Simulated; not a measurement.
Alloy series in BeS

The reference is BeS in the zinc blende structure (space group F-43m, No. 216; a = 4.838 Å).

The other end (x = 1) is CaS in the zinc blende structure (space group F-43m, No. 216; a hypothetical phase, not in the database extracts checked): 30.20 Å³/atom, gap 3.59 eV; this end may not be an ambient phase.

Ca replaces a fraction x of Be; each row is one arrangement (x, atoms in the cell, starting space group or random), fully relaxed.

The values are results of PBEsol (PAW; 420 eV plane waves; scalar-relativistic without spin-orbit coupling), not measurements.

Candidates:
(a) x(Ca) = 0.25, 8 atoms, P-4m2
(b) x(Ca) = 0.5, 8 atoms, Pmn2_1
(c) x(Ca) = 0.75, 8 atoms, R3m

Base values:

The band gap is 2.91 eV.

Task: Order them by band gap, highest first.

Result: (c) x(Ca) = 0.75, 8 atoms, R3m (2.78 eV), (a) x(Ca) = 0.25, 8 atoms, P-4m2 (2.16 eV), (b) x(Ca) = 0.5, 8 atoms, Pmn2_1 (1.42 eV)

These are small ordered cells, not random alloys; other orderings at the same x differ. Stability against distortions was not tested. Under x(Ca) = 0.5, 8 atoms, Pmn2_1 the cell changed shape so far that it is another structure.
